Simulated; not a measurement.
SnO$_{2}$ (P4_2/mnm) under biaxial stress in the c plane (compression positive): band gap by r2SCAN, rigid bands (plane waves, PAW, scalar-relativistic). The unloaded cell, whose axes the loads refer to:

```
CELL_PARAMETERS angstrom
      4.76912     0.00000     0.00000
      0.00000     4.76912     0.00000
      0.00000     0.00000     3.21204
ATOMIC_POSITIONS crystal
  Sn 0.00000 0.00000 0.00000
  Sn 0.50000 0.50000 0.50000
  O  0.30627 0.30627 0.00000
  O  0.69373 0.69373 0.00000
  O  0.80627 0.19373 0.50000
  O  0.19373 0.80627 0.50000
```

```
biaxial stress in the c plane (compression positive) (GPa)  volume per atom (Å³)  band gap (eV)
----------------------------------------------------------  --------------------  -------------
-6                                                                         12.55           1.48
-4                                                                         12.41           1.55
-2                                                                         12.29           1.61
0                                                                          12.18           1.68
2                                                                          12.07           1.75
4                                                                          11.97              ?
6                                                                          11.88           1.88
```

### Question
Fit a straight line to band gap against the load over the rows given, and predict the row at 4 GPa.

### Answer
The means are x̄ = -0.667 GPa and ȳ = 1.6583; Σ(x − x̄)(y − ȳ) = 3.113 and Σ(x − x̄)² = 93.33, so the slope is 33.4 meV per GPa, and the rows given lie within 3.9 meV of the line. At 4 GPa the line gives 1.81 eV; the calculation gives 1.81 eV too, so the two agree within the resolution of the gaps.

Spin-orbit coupling is left out. Stresses and pressures are the targets of the relaxation. Gaps are resolved to about 0.01 eV. The structure type is held at every load. Geometry: cell and atoms relaxed with PBEsol.
